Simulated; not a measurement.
**Bulk modulus B0 of L1₂ (Cu3Au-type) Pt3Co at several levels of theory**

No measured value is used here.

```csv
level (code),value (GPa),cell (Å³/atom)
LDA,?,13.73
PBE,228,14.66
rVV10,212,15.09
r²SCAN+rVV10,254,14.33
HSE06-D3(BJ),267,14.02
```

Question: Fill in the missing entries.

Answer: 
- LDA, value (GPa): 288

Spin-polarised runs: LDA (parallel moments), PBE (parallel moments), rVV10 (parallel moments), r²SCAN+rVV10 (parallel moments), HSE06-D3(BJ) (parallel moments). Density-functional levels without +SOC have no spin–orbit coupling. Each level is taken at its own relaxed cell. Cutoffs and k meshes differ between the levels. The program's density-functional and Hartree–Fock values are scalar-relativistic unless marked +SOC, with PAW data made under PBE.
